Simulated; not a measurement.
Base system: ZnCl₂ (space group P4_2/nmc, No. 137; a = 3.680 Å, c = 10.751 Å; layered, stacked along the Cartesian z axis). Axes: x, y, z lie along a, b, c of the conventional cell.

Calculations: DFT with PBE-D3(BJ), PAW potentials and a 420 eV plane-wave cutoff, spin-orbit coupling left out, earlier PAW set.

For the base:

- Volume per atom = 24.27 Å³
- Valence-band top at Γ = 0.00, 0.00, -0.16 eV

The change: uniaxial stress, 3 GPa tension along x, with the cell and atoms free to relax against it.

Question: What does the calculation give for the volume per atom, energy relative to the base and valence-band top at Γ after the change?

Answer: The volume per atom increases by 0.42 Å³, from 24.27 Å³ to 24.69 Å³; the energy increases by 17 meV/atom; the valence-band top at Γ (three highest levels, from the VBM) goes from 0.00, 0.00, -0.16 eV to 0.00, -0.12, -0.17 eV.

The levels and masses belong to the bands next to the band gap. Load acts through the strain it causes; cell and atoms are relaxed under it. Beyond what the load breaks, stability against distortions was not tested.
